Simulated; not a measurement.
Base system: InAs in the zinc blende structure (space group F-43m, No. 216; a = 6.1863 Å). Axes: x, y, z lie along the cube axes.

Calculations: PBE, without spin-orbit coupling.

For the base:

Shortest interatomic distance: 2.679 Å

Modification: the cell is compressed by 0.96 % along x with no lateral relaxation; the atoms relax in the strained cell.

### Question
What happens to the valley order?

### Answer
The valley order (the lowest conduction-band minima on the path, energy above the VBM, named in the base's zone) is Γ 0.04 eV; L along [1-1-1] 0.85 eV.

### Question
What happens to the shortest interatomic distance?

### Answer
The shortest interatomic distance shrinks by 0.009 Å, from 2.679 Å to 2.670 Å.

### Question
What happens to the energy relative to the base?

### Answer
The energy goes up by 0.6 meV/atom.

Whether these cells are dynamically stable was not tested. The final runs are not spin-polarised.
